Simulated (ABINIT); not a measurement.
**σyy against uniaxial strain in zinc-blende GaN (space group 216): C12 (ABINIT, LDA)**

```
CELL_PARAMETERS angstrom
      0.00000     2.22659     2.22659
      2.19319     0.00000     2.22659
      2.19319     2.22659     0.00000
ATOMIC_POSITIONS crystal
  Ga 0.00000 0.00000 0.00000
  N  0.75000 0.75000 0.75000
```

Method: LDA (PW92), norm-conserving pseudopotentials (PseudoDojo nc-sr-04 LDA standard) (plane waves; ABINIT). Settings: pseudos = [Ga.upf, N.upf]; ecut = 55 Ha; occopt = 3; tsmear = 0.01 eV; ngkpt = 14 14 14; nshiftk = 1; shiftk = 0 0 0; potentials = PseudoDojo nc-sr-04 LDA standard; nband = 14; kptopt = 1; nstep = 50; tolvrs = 1e-11. The cell above is the first row's. The rows stretch one cube axis (x) by the strain ε and hold the other two. Stress is positive in tension. In all rows fractional positions and the k mesh are held.

```csv
ε (%),σyy (GPa)
-1.5,-2.49
-1.0,-1.62
-0.5,-0.78
0.0,0.03
0.5,0.81
1.0,1.56
1.5,2.28
2.0,?
```

Task: Fit σyy against ε with a parabola, and predict the withheld value at ε = 2.0.

Result: Least squares gives σyy = 0.030 + 1.5900·ε - 0.0600·ε². Residuals (row less fit): 0.000, 0.000, 0.000, 0.000, 0.000, 0.000, 0.000; standard error 0.000 (degrees of freedom: 4). The slope at ε = 0, 1.5900 GPa per cent, gives C12 ≈ 100 × 1.5900 = 159 GPa, for the static lattice. At the withheld row, σyy = 0.030 + 1.5900 × 2.0 - 0.0600 × 2.0² = 2.970 GPa. The calculation gives 2.98 GPa, 0.010 GPa above the prediction (0.2 % of the range of σyy in the table). The row lies outside the fitted rows, so this is an extrapolation.

Carrying the step between the two nearest rows on in a straight line would have given 3.00, off by 0.02; series whose last step already gives the withheld value aren't shown. The reference cell has the volume at which an earlier scan in this program and functional put its minimum by a fit. This is a metastable polymorph. The runs keep the symmetry of the cell, so they don't test it for distortions. The unstrained cell stands at a pressure of -0.03 GPa, and the constants belong to that pressure. By symmetry this strain leaves no force on the atoms; the largest in the rows is 0.000 eV/Å. Cutoffs and mesh are single choices, not tested for convergence of this quantity. Series with a scatter that would blur these digits, or in which a gap closes, are not shown. Strain series were run only where this level's volume lies within 10 % of a first guess from the measured size.
